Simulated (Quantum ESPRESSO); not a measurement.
## A self-consistent single point of a (111) slab of Cr (cut from a parent of space group no. 229; 10 atoms in the cell) with Quantum ESPRESSO

Method of the run: PBE, SSSP 1.1.2 efficiency (PBE) pseudopotentials (plane waves; Quantum ESPRESSO).

The input file:

```fortran
&control
   calculation = 'scf',
   prefix = 'scf',
   outdir = './tmp',
   pseudo_dir = './',
   verbosity = 'high',
   tprnfor = .true.,
   tstress = .true.,
/
&system
   ibrav = 4,
   A = 4.2687768123,
   C = 17.7134000000,
   nat = 10,
   ntyp = 1,
   ecutwfc = 50,
   ecutrho = 400,
   occupations = 'smearing',
   smearing = 'marzari-vanderbilt',
   degauss = 0.0099958,
   nspin = 2,
   starting_magnetization(1) = 0.214,
/
&electrons
   conv_thr = 1.0d-10,
   mixing_beta = 0.3,
   mixing_mode = 'local-TF',
/
ATOMIC_SPECIES
Cr    51.9961  cr_pbe_v1.5.uspp.F.UPF
ATOMIC_POSITIONS crystal
Cr    1.3928576667    0.8571423333    0.3306565000
Cr    0.7261910000    0.5238090000    0.2822720000
Cr    0.7261910000    0.5238090000    0.4274250000
Cr    1.0595243333    0.1904756667    0.3790380000
Cr    1.0595243333    0.1904756667    0.5241935000
Cr    1.3928576667    0.8571423333    0.4758065000
Cr    1.3928576667    0.8571423333    0.6209620000
Cr    0.7261910000    0.5238090000    0.5725750000
Cr    0.7261910000    0.5238090000    0.7177280000
Cr    1.0595243333    0.1904756667    0.6693435000
K_POINTS automatic
5 5 1  0 0 0
```

The program printed (abridged):

```
     G-vector sticks info
     --------------------
     sticks:   dense  smooth     PW     G-vecs:    dense   smooth      PW
     Sum        1789     913    253               255129    90043   13773

     bravais-lattice index     =            4
     lattice parameter (alat)  =       8.0668  a.u.
     unit-cell volume          =    1886.4099 (a.u.)^3
     number of atoms/cell      =           10
     number of atomic types    =            1
     number of electrons       =       140.00
     number of Kohn-Sham states=           84
     kinetic-energy cutoff     =      50.0000  Ry
     charge density cutoff     =     400.0000  Ry
     scf convergence threshold =      1.0E-10
     mixing beta               =       0.3000
     number of iterations used =            8  local-TF  mixing
     Exchange-correlation=  SLA  PW   PBX  PBC
                           (   1   4   3   4   0   0   0)

     crystal axes: (cart. coord. in units of alat)
               a(1) = (   1.000000   0.000000   0.000000 )
               a(2) = (  -0.500000   0.866025   0.000000 )
               a(3) = (   0.000000   0.000000   4.149526 )

     reciprocal axes: (cart. coord. in units 2 pi/alat)
               b(1) = (  1.000000  0.577350 -0.000000 )
               b(2) = (  0.000000  1.154701  0.000000 )
               b(3) = (  0.000000 -0.000000  0.240991 )

     ./cr_pbe_v1.5.uspp.F.UPF
     Pseudo is Ultrasoft + core correction, Zval = 14.0
     Using radial grid of  857 points,  6 beta functions with:
     Q(r) pseudized with  8 coefficients,  rinner =    0.950   0.950   0.950
                                                       0.950   0.950

     atomic species   valence    mass     pseudopotential
     Cr               14.00    51.99610     Cr( 1.00)

     Starting magnetic structure
     atomic species   magnetization
     Cr              0.214

      2 Sym. Ops. (no inversion) found ( 1 have fractional translation)

   [... lines left out ...]
         9        Cr     tau(   9) = (  0.7261910  0.5238090  0.7177280  )
        10        Cr     tau(  10) = (  1.0595243  0.1904757  0.6693435  )

     number of k points=     9  Marzari-Vanderbilt smearing, width (Ry)=  0.0100
                       cart. coord. in units 2pi/alat
        k(    1) = (   0.0000000   0.0000000   0.0000000), wk =   0.0400000
        k(    2) = (   0.0000000   0.2309401   0.0000000), wk =   0.1600000
        k(    3) = (   0.0000000   0.4618802   0.0000000), wk =   0.1600000
        k(    4) = (   0.2000000   0.3464102   0.0000000), wk =   0.0800000
        k(    5) = (   0.2000000   0.5773503   0.0000000), wk =   0.1600000
        k(    6) = (  -0.2000000   0.1154701   0.0000000), wk =   0.0800000
        k(    7) = (  -0.4000000   0.2309401   0.0000000), wk =   0.0800000
        k(    8) = (  -0.2000000   0.3464102   0.0000000), wk =   0.1600000
        k(    9) = (  -0.4000000   0.4618802   0.0000000), wk =   0.0800000

     Dense  grid:   255129 G-vectors     FFT dimensions: (  60,  60, 216)

     Smooth grid:    90043 G-vectors     FFT dimensions: (  40,  40, 160)

     Initial potential from superposition of free atoms

     starting charge     129.9998, renormalised to     140.0000

     negative rho (up, down):  6.101E-03 3.950E-03
     Self-consistent Calculation

     iteration #  1     ecut=    50.00 Ry     beta= 0.30
     Davidson diagonalization with overlap

---- Real-time Memory Report at c_bands before calling an iterative solver
           921 MiB given to the printing process from OS
           481 MiB allocation reported by mallinfo(arena+hblkhd)
------------------
     ethr =  1.00E-02,  avg # of iterations =  7.2

     negative rho (up, down):  2.200E-02 1.269E-02

     total energy              =   -1755.24031058 Ry
     estimated scf accuracy    <      33.55306002 Ry

     total magnetization       =     7.88 Bohr mag/cell
     absolute magnetization    =     8.06 Bohr mag/cell

     iteration #  2     ecut=    50.00 Ry     beta= 0.30
     Davidson diagonalization with overlap

---- Real-time Memory Report at c_bands before calling an iterative solver
          1260 MiB given to the printing process from OS
           536 MiB allocation reported by mallinfo(arena+hblkhd)
------------------
     ethr =  1.00E-02,  avg # of iterations =  1.8

   [... lines left out ...]

     iteration # 76     ecut=    50.00 Ry     beta= 0.30
     Davidson diagonalization with overlap

---- Real-time Memory Report at c_bands before calling an iterative solver
          1334 MiB given to the printing process from OS
           639 MiB allocation reported by mallinfo(arena+hblkhd)
------------------
     ethr =  1.00E-13,  avg # of iterations = 11.0

     negative rho (up, down):  1.155E-02 1.359E-02

     Magnetic moment per site  (integrated on atomic sphere of radius R)
     atom   1 (R=0.248)  charge= 12.2705  magn= -2.5514
     atom   2 (R=0.248)  charge= 12.1916  magn=  2.9769
     atom   3 (R=0.248)  charge= 12.2856  magn= -1.5270
     atom   4 (R=0.248)  charge= 12.2508  magn=  1.7869
     atom   5 (R=0.248)  charge= 12.2822  magn=  0.6817
     atom   6 (R=0.248)  charge= 12.2822  magn=  0.6827
     atom   7 (R=0.248)  charge= 12.2508  magn=  1.7867
     atom   8 (R=0.248)  charge= 12.2856  magn= -1.5265
     atom   9 (R=0.248)  charge= 12.1916  magn=  2.9769
     atom  10 (R=0.248)  charge= 12.2705  magn= -2.5513
     End of self-consistent calculation

 ------ SPIN UP ------------

          k = 0.0000 0.0000 0.0000 ( 11205 PWs)   bands (ev):

   -66.5928 -66.5927 -66.5278 -66.5269 -66.1622 -66.0952 -64.8075 -64.7804
   -63.7391 -63.7390 -38.0774 -38.0770 -37.9068 -37.8960 -37.8960 -37.8959
   -37.8959 -37.8896 -37.8448 -37.8448 -37.8429 -37.8429 -37.5272 -37.5272
   -37.4968 -37.4739 -37.3287 -37.3287 -36.2834 -36.1179 -36.1179 -36.1019
   -36.1019 -36.0694 -35.1257 -35.1257 -35.1256 -35.1256 -35.0847 -35.0844
    -0.9384   0.3063   1.8840   2.7268   2.7268   3.3081   3.3081   3.3676
     3.4864   3.7220   3.7220   3.7288   3.7288   3.7716   4.0428   4.2734
     4.2734   4.3207   4.3207   4.4751   4.4752   4.5780   4.6418   4.6418
     4.9636   4.9636   4.9796   5.1632   5.1632   5.8665   6.0782   6.0839
     6.0839   6.1497   6.1497   6.5520   6.7037   6.7593   6.7593   7.0799
     7.0799   7.3164   7.3164   7.4629

     occupation numbers
     1.0000   1.0000   1.0000   1.0000   1.0000   1.0000   1.0000   1.0000
     1.0000   1.0000   1.0000   1.0000   1.0000   1.0000   1.0000   1.0000
     1.0000   1.0000   1.0000   1.0000   1.0000   1.0000   1.0000   1.0000
     1.0000   1.0000   1.0000   1.0000   1.0000   1.0000   1.0000   1.0000
     1.0000   1.0000   1.0000   1.0000   1.0000   1.0000   1.0000   1.0000
     1.0000   1.0000   1.0000   1.0000   1.0000   1.0000   1.0000   1.0000
     1.0000   1.0000   1.0000   1.0000   1.0000   1.0000   1.0000   1.0000
     1.0000   1.0000   1.0000   1.0000   1.0000   1.0000   1.0000   1.0000
     1.0000   1.0000   1.0000   1.0000   1.0000   0.8965   0.0486   0.0424
     0.0423   0.0067   0.0067   0.0000   0.0000   0.0000   0.0000   0.0000
     0.0000   0.0000   0.0000   0.0000

          k = 0.0000 0.2309 0.0000 ( 11242 PWs)   bands (ev):

   -66.5925 -66.5924 -66.5276 -66.5268 -66.1564 -66.1006 -64.8081 -64.7808
   -63.7394 -63.7393 -38.0785 -38.0779 -37.9161 -37.9058 -37.9007 -37.9002
   -37.8896 -37.8850 -37.8439 -37.8423 -37.8409 -37.8397 -37.5364 -37.5309
   -37.5018 -37.4596 -37.3305 -37.3194 -36.2802 -36.1231 -36.1162 -36.1021
   [... lines left out ...]
     the Fermi energy is     5.9621 ev
!    total energy              =   -1754.36054213 Ry
     total magnetization       =     3.04 Bohr mag/cell
   [... lines left out ...]
     absolute magnetization    =    20.89 Bohr mag/cell

     convergence has been achieved in  76 iterations

     negative rho (up, down):  1.155E-02 1.359E-02

     Forces acting on atoms (cartesian axes, Ry/au):

     atom    1 type  1   force =     0.00000236   -0.00000136    0.04460668
     atom    2 type  1   force =    -0.00000178    0.00000103    0.03020034
     atom    3 type  1   force =    -0.00000014    0.00000008   -0.00269250
     atom    4 type  1   force =    -0.00000007    0.00000004   -0.00934782
     atom    5 type  1   force =    -0.00000075    0.00000043    0.00319638
     atom    6 type  1   force =     0.00000104   -0.00000060   -0.00320338
     atom    7 type  1   force =    -0.00000004    0.00000002    0.00935415
     atom    8 type  1   force =    -0.00000134    0.00000077    0.00269244
     atom    9 type  1   force =     0.00000068   -0.00000039   -0.03019975
     atom   10 type  1   force =     0.00000003   -0.00000002   -0.04460654

     Total force =     0.077546     Total SCF correction =     0.000028

     negative rho (up, down):  1.155E-02 1.359E-02
          total   stress  (Ry/bohr**3)                   (kbar)     P=      -91.05
  -0.00070202   0.00000000   0.00000000         -103.27        0.00        0.00
   0.00000000  -0.00070202  -0.00000000            0.00     -103.27       -0.00
   0.00000000  -0.00000000  -0.00045280            0.00       -0.00      -66.61

   JOB DONE.
```

The run converged in 76 iterations.

The starting cell comes from a database of computed structures (which also holds hypothetical and non-ambient phases and stackings), without a prior relaxation at this level. The slab is cut from that crystal, and its faces are unrelaxed. Its lattice was rescaled in the plane by a random factor within 2.5 % of one. The magnetic order is the one reached from the typed start, with equal moments on all atoms: the layers alternate in sign from each face inwards, but the two middle layers are parallel, which leaves a net moment of 3.04 μB per cell. This fault in the antiferromagnetic order is probably not the ground state; full alternation through all ten layers was not tried. Forces in this geometry exceed 1 eV/Å.

Cost on one core of a shared machine: roughly 30 min.
